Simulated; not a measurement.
KTaO$_{3}$ under load (space group Cmmm), PBEsol with spin-orbit coupling, rigid bands run with an electronic-structure code. Condition of this run: uniaxial stress along [110] of -1 GPa (compression positive) (the target of the relaxation). Band gap 1.99 eV, N_c = 1.43e19 cm⁻³ and N_v = 4.10e20 cm⁻³ at 300 K, conductivity masses along y (a = (3.99, 0.01, 0.00) Å; b = (0.01, 3.99, 0.00) Å; c = (0.00, 0.00, 3.98) Å) of 0.456 mₑ (electrons) and 2.03 mₑ (holes). Take k_BT = 0.02585 eV.

Q: Find the intrinsic carrier density and the intrinsic Fermi level.

A: n_i = √(N_c N_v) exp(−E_g/2k_BT) = 7.66e19 × exp(−38.49) = 1.5e3 cm⁻³. The level lies (k_BT/2) ln(N_v/N_c) = 43 meV from mid-gap (positive towards the conduction band). Each 0.1 eV added to the gap lowers n_i by a factor of 6.9.

Q: What built-in voltage has an abrupt junction with N_A = 1e17 and N_D = 1e18 cm⁻³, all dopants ionised?

A: V_bi = E_g/e − (k_BT/e) ln(N_c N_v/(N_A N_D)) = 1.99 − 0.02585 × 10.98 = 1.71 V, for the computed gap.

Q: What thermal injection velocity √(2k_BT/πm) limits a ballistic channel along the direction named?

A: 7.97e6 cm/s for electrons and 3.78e6 cm/s for holes, a ratio of √(m_h/m_e) = 2.11, for dilute carriers.

Rigid bands with the computed gap; masses take one relaxation time for all states.
